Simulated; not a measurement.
The starting structures come from a database of crystals and need not be the phases stable at ambient conditions.

## Evanescent states of Ta2O5 (I4/mmm, not sure to be the ambient phase, 7 atoms a cell, 19.3 Å³ an atom, -4 GPa at this level) along the normal of (110)

Calculation: r2SCAN (plane waves, PAW).

No gap correction and no spin-orbit coupling.

Energies count from the valence-band top; κ is the least over a 6×6 mesh across the current.

| E (eV) | κ (1/Å) | where |
|---|---|---|
| 0.06 | 0.123 | Γ |
| 0.17 | 0.213 | Γ |
| 0.28 | 0.265 | Γ |
| 0.39 | 0.265 | Γ |
| 0.49 | ? | Γ |
| 0.60 | ? | Γ |
| 0.71 | ? | Γ |
| 0.82 | ? | Γ |
| 0.94 | ? | Γ |
| 1.04 | ? | Γ |
| 1.16 | ? | Γ |
| 1.26 | ? | Γ |
| 1.38 | ? | Γ |
| 1.49 | ? | Γ |
| 1.59 | ? | Γ |
| 1.71 | 0.168 | Γ |
| 1.81 | 0.147 | Γ |
| 1.93 | 0.119 | Γ |
| 2.04 | 0.079 | Γ |

Q: What belongs in the gaps?

A: 
- 0.49, κ (1/Å): 0.264
- 0.60, κ (1/Å): 0.262
- 0.71, κ (1/Å): 0.259
- 0.82, κ (1/Å): 0.255
- 0.94, κ (1/Å): 0.249
- 1.04, κ (1/Å): 0.243
- 1.16, κ (1/Å): 0.235
- 1.26, κ (1/Å): 0.225
- 1.38, κ (1/Å): 0.214
- 1.49, κ (1/Å): 0.201
- 1.59, κ (1/Å): 0.186
